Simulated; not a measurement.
A structure of In-slab on MoSe2 (a run towards one local minimum of the spacing) (MoSe2 trigonal-prismatic (1H); the planes next to the gap being Se below and In above; layers strained to one cell) off equilibrium:

```
CELL_PARAMETERS angstrom
      3.28228     0.00000     0.00000
     -1.64114     2.84254     0.00000
      0.00000     0.00000    32.38100
ATOMIC_POSITIONS crystal
  Se 0.66667 0.33333 0.27794
  Mo 0.33333 0.66667 0.32951
  Se 0.66667 0.33333 0.38109
  In 0.00000 0.00000 0.47065
  In 0.33333 0.66667 0.55445
  In 0.66667 0.33333 0.63825
  In 0.00000 0.00000 0.72205
```

Calculation: PBE (plane waves to 420 eV, PAW). Scalar-relativistic, without spin–orbit coupling; the runs are not spin-polarised. Its k-point mesh 15×15×1, Fermi–Dirac width 0.05 eV. A dipole correction is on.

Problem. What forces act on the atoms (eV/Å, in the order given)?

Solution. 
```json
[
 {"atom": "Se1", "Fx": "0.000", "Fy": "0.000", "Fz": "-0.241"},
 {"atom": "Mo2", "Fx": "0.000", "Fy": "0.000", "Fz": "-0.157"},
 {"atom": "Se3", "Fx": "0.000", "Fy": "0.000", "Fz": "0.170"},
 {"atom": "In4", "Fx": "0.000", "Fy": "0.000", "Fz": "0.062"},
 {"atom": "In5", "Fx": "0.000", "Fy": "0.000", "Fz": "0.170"},
 {"atom": "In6", "Fx": "0.000", "Fy": "0.000", "Fz": "-0.098"},
 {"atom": "In7", "Fx": "0.000", "Fy": "0.000", "Fz": "0.095"}
]
```
